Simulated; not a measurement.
BP under load (space group I-4m2), PBEsol with spin-orbit coupling, rigid bands. Condition of this run: biaxial stress xx = yy = 2 GPa (compression positive) (the target of the relaxation). Band gap 1.03 eV, N_c = 2.84e19 cm⁻³ and N_v = 1.45e19 cm⁻³ at 300 K, conductivity masses along y (a = (0.00, 2.25, 2.27) Å; b = (2.25, 0.00, 2.27) Å; c = (2.25, 2.25, 0.00) Å) of 0.403 mₑ (electrons) and 0.434 mₑ (holes). Take k_BT = 0.02585 eV.

Find the intrinsic carrier density and the intrinsic Fermi level.

n_i = √(N_c N_v) exp(−E_g/2k_BT) = 2.03e19 × exp(−19.92) = 4.5e10 cm⁻³. The level lies (k_BT/2) ln(N_v/N_c) = -9 meV from mid-gap (positive towards the conduction band). Each 0.1 eV added to the gap lowers n_i by a factor of 6.9.

What thermal injection velocity √(2k_BT/πm) limits a ballistic channel along the direction named?

8.48e6 cm/s for electrons and 8.17e6 cm/s for holes, a ratio of √(m_h/m_e) = 1.04, for dilute carriers.

A film of it is 8 nm thick, with its normal along the direction named. Estimate the confinement energies in an infinite well.

ħ²π²/(2m t²) = 0.376 eV·nm²/(m/mₑ × t²) gives 14.6 meV for electrons and 13.5 meV for holes, so the gap would widen to about 1.06 eV. Finite barriers and nonparabolic bands lower this, and with several valleys or bands the heaviest mass along the normal sets the lowest level, not this average.

Rigid bands with the computed gap; masses take one relaxation time for all states.
